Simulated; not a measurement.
## CdCO₃ (R-3c, No. 167)

The numbers are results of LDA (PAW), not measurements.

Run with plane-wave cutoff 520 eV, 8×8×8 k mesh, Fermi–Dirac smearing 0.01 eV, scalar-relativistic PAW data made under PBE.

Cell (measured lattice):

```cif
data_C2Cd2O6
_chemical_formula_sum 'Cd2 O6 C2'
_space_group_name_H-M_alt 'P 1'
_space_group_IT_number 1
_cell_length_a 6.13058
_cell_length_b 6.13058
_cell_length_c 6.13058
_cell_angle_alpha 47.319
_cell_angle_beta 47.319
_cell_angle_gamma 47.319
loop_
_space_group_symop_operation_xyz
  'x, y, z'
loop_
_atom_site_label
_atom_site_type_symbol
_atom_site_fract_x
_atom_site_fract_y
_atom_site_fract_z
_atom_site_occupancy
Cd1 Cd 0.50000 0.50000 0.50000 1
Cd2 Cd 0.00000 0.00000 0.00000 1
O1 O 0.01140 0.75000 0.48860 1
O2 O 0.98860 0.25000 0.51140 1
O3 O 0.75000 0.48860 0.01140 1
O4 O 0.25000 0.51140 0.98860 1
O5 O 0.48860 0.01140 0.75000 1
O6 O 0.51140 0.98860 0.25000 1
C1 C 0.75000 0.75000 0.75000 1
C2 C 0.25000 0.25000 0.25000 1
```

| Property | Value |
|---|---|
| band gap | 2.75 eV |
| smallest direct gap on the k points sampled | 3.69 eV |

Note: cell and atoms aren't relaxed at this level (largest force component 0.08 eV/Å, pressure -4.4 GPa).

Spin–orbit coupling is not included.

It cost around 60 core-seconds (rough) of CPU time.
